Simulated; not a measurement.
H on the 1x1 (001) surface of tetragonal MoSi2 (cut with top plane Si), one in a 2x2 cell, energies for each (41.4 Å²). Energies are against ½ H2(g), without zero-point or thermal terms; each row is named by its start.

Host crystal: tetragonal MoSi2, a metal or without a clear band gap (PBE).

The numbers are results of PBE (plane waves to 420 eV, PAW), not measurements.

Problem. Which site binds most strongly?
(A) bridge Si-Si (span 3.2 Å)
(B) over Mo at depth 1.2 Å
(C) top Si

Solution. C, top Si. Adsorption energies: top Si -0.49 eV; over Mo at depth 1.2 Å 0.25 eV; bridge Si-Si (span 3.2 Å) 0.54 eV.
